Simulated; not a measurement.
For CaO (model structure, Fm-3m, No. 225, 2 atoms in the cell), LDA (plane waves, PAW) gives:

| Item | Value |
|---|---|
| lattice constant a | 4.708 Å |
| bulk modulus | 129 GPa |
| cohesive energy | 6.35 eV/atom |
| band gap | 3.45 eV |

Question: What does PBEsol (PAW) give for the same quantities?

Answer: 
- lattice constant a: 4.767 Å (rises by 1.3 %)
- bulk modulus: 116 GPa (drops by 10 %)
- cohesive energy: 5.79 eV/atom (falls by 0.56 eV/atom)
- band gap: 3.54 eV (goes up by 0.09 eV)

Changes are worked out from the printed values.

Unless a cell is named, each level is at its own relaxed cell (LDA 13.04, PBEsol 13.54 Å³/atom).

Density-functional gaps are differences of (generalised) Kohn–Sham levels.

Caveats: the bulk modulus is −V dP/dV from two relaxed cells at ±2 % in volume (LDA, PBEsol). The program's density-functional and Hartree–Fock values are scalar-relativistic unless marked +SOC, with PAW data made under PBE.

A model structure was made by putting elements into a prototype or built by hand; here it ended with the formula and space group of a phase in our tables.
